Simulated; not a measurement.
Seebeck coefficient (μV/K, mean over directions) of n-type BaTiO$_{3}$ (P4mm) against carrier density, PBEsol, rigid bands. Computed gap 1.85 eV; densities at which minority carriers matter at this gap, or further valleys turn the trend, are left out. Conductivity mass 0.63 mₑ (harmonic mean over directions), N_c = 3.2e19 cm⁻³ at 300 K.

```csv
electron density,300 K,500 K
1e16 cm⁻³,-904,-974
1e17 cm⁻³,-705,-775
1e18 cm⁻³,-507,…
3e18 cm⁻³,-413,-483
1e19 cm⁻³,-311,-380
3e19 cm⁻³,-222,…
1e20 cm⁻³,-134,-193
3e20 cm⁻³,…,-124
```

Some entries are withheld; supply them.


- 1e18 cm⁻³, 500 K: -577
- 3e19 cm⁻³, 500 K: -288
- 3e20 cm⁻³, 300 K: -70

The tetragonal cell is kept at both temperatures, though BaTiO$_{3}$ is cubic at 500 K. Rigid bands with a gap fixed in temperature, one relaxation time for all states, no polarons or phonon drag, and whether or not such doping can be reached. Spin-orbit coupling is left out.
